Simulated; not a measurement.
The parent structure is BeCl$_{2}$ (space group Ibam, No. 72; made of chains).

```xyz
6
Lattice="-2.8372 5.2684 2.5987 2.8372 -5.2684 2.5987 2.8372 5.2684 -2.5987" Properties=species:S:1:pos:R:3 pbc="T T T"
Be     0.0000     0.0000     1.2994
Be     0.0000     0.0000     3.8981
Cl     1.7422     6.3651     0.0000
Cl     1.0949    -1.0967     2.5987
Cl     1.7422     4.1717     2.5987
Cl     1.0949     1.0967     0.0000
```

Levels (PAW): PBEsol (420 eV, no spin-orbit coupling); HSE06 (420 eV, without spin-orbit coupling).

The geometry is relaxed with PBEsol.

| Item | Result |
|---|---|
| PBEsol band gap | 6.30 eV |

With HSE06 at the same geometry, the band gap grows by 1.47 eV, from 6.30 eV to 7.77 eV.

Single points use the geometry relaxed with PBEsol. HSE06 was sampled on its mesh, a few special points and the semilocal edge points, so its gap is an upper bound. Stability against distortions was not tested. No dispersion term is included in the PBEsol runs.
